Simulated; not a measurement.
Base system: Mg in the hcp (Mg type) structure (space group P6_3/mmc, No. 194; a = 3.173 Å, c = 5.183 Å).

The other end (x = 1) is Ba in the hcp (Mg type) structure (space group P6_3/mmc, No. 194; the structure of barium's high-pressure form, here relaxed at zero pressure): 66.23 Å³/atom, gap zero; at ambient pressure Ba is bcc.

Computed with plane-wave PAW DFT at the r2SCAN level (unnamed code 500 eV), no spin-orbit coupling.

Base values:

```
Quantity                        Result
-----------------------------  -------
Band gap                          zero
Shortest interatomic distance  3.173 Å
```

Now apply this change: Ba replaces 75.0 % of the Mg, ordered in a cell of 8 atoms (starting symmetry P-3m1) and fully relaxed.

Starting cell:

```
CELL_PARAMETERS angstrom
     -2.13833    -3.70370     0.00000
     -2.13833     3.70370     0.00000
      0.00000     0.00000   -27.94095
ATOMIC_POSITIONS crystal
  Ba 0.66667 0.33333 0.81250
  Mg 0.66667 0.33333 0.56250
  Ba 0.66667 0.33333 0.31250
  Ba 0.66667 0.33333 0.06250
  Mg 0.33333 0.66667 0.93750
  Ba 0.33333 0.66667 0.68750
  Ba 0.33333 0.66667 0.43750
  Ba 0.33333 0.66667 0.18750
```

What does the calculation give for the mixing energy after the change?

The mixing energy comes out as +0.08 eV/atom (to 0.01 eV only: unlike meshes or grids) (against hcp Ba, not the ambient bcc phase).

What does the calculation give for the deviation of the volume from the linear after the change?

The deviation of the volume from the linear (Vegard-type) interpolation is +3.4 %.

Predict the new band gap.

The band gap remains zero.

What happens to the shortest interatomic distance?

The shortest interatomic distance rises by 0.564 Å, from 3.173 Å to 3.737 Å.

These are small ordered cells, not random alloys; other orderings at the same x differ. Whether these cells are dynamically stable was not tested.
